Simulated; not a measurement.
Defect migration in CaSnF6 (R-3): F vacancy, charge state +1. The step: one F atom jumps into the vacancy from a nearby F site; the atom moves 2.50 Å along (-0.18, -0.28, 0.14) of the unit cell; the moving atom starts with neighbours Ca at 2.42; Sn at 1.96 Å and ends with Ca at 2.41; Sn at 1.96 Å. DFT values are from the program (plane-wave PAW, 420 eV unless said) in a cell of 96 host sites, spin-restricted, static, with no finite-size correction. The charge state is imposed; whether it is stable for some Fermi level was not computed. Forms of the defect that were not tried may lie lower. For the PBE band: the check of the saddle point's order was inconclusive.

```
Level                                                                      Forward barrier (eV)  Cost of the band or of the saddle's single point
-------------------------------------------------------------------------  --------------------  ------------------------------------------------
CHGNet universal potential (has no charge state), its own band                             0.19                                                 -
PBE, the Γ point alone, band relaxed                                                       0.13                           roughly 80 core-minutes
PBE, a 2×2×2 k-point mesh shifted by half a step along c, same geometries                  0.13             about 8 core-minutes (a rough figure)
r2SCAN at 500 eV, the Γ point alone, same geometries                                        ___                          roughly 3.0 core-minutes
```

Complete the blanks.


- r2SCAN at 500 eV, the Γ point alone, same geometries, Forward barrier (eV): 0.15

The program is a quantum-chemistry and plane-wave code.
